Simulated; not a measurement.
Consider PtS₂ in the CdI2 type structure (space group P-3m1, No. 164; cell relaxed with PBE-D3(BJ): a = 3.584 Å, c = 4.657 Å, with c much shorter than in the real crystal; layered, stacked along the Cartesian z axis).

Computed with PBE-D3(BJ) (plane waves to 420 eV, PAW, no SOC).

Before the change:

| Property | Result |
|---|---|
| Pressure | 0.0 GPa |
| Band gap | zero |

Now apply this change: an isotropic linear strain of −2.50 %; the atoms relax in the strained cell.

Question: What does the calculation give for the pressure after the change?

Answer: The pressure (mean of the normal stresses, compression positive) goes from zero to 7.5 GPa.

Question: Predict the new energy relative to the base.

Answer: The energy goes up by 28 meV/atom.

Question: What happens to the largest internal atomic displacement?

Answer: The largest internal atomic displacement comes out as 0.067 Å.

Question: How does this affect the band gap?

Answer: The band gap remains zero.

Spin-orbit coupling, missing from the scalar runs, can matter with Pt. No phonon test of stability was made. The final runs are not spin-polarised. Real bulk PtS2 is a semiconductor; the zero gap belongs to this level of theory and its too short c axis.

The program is a code for electronic structure.
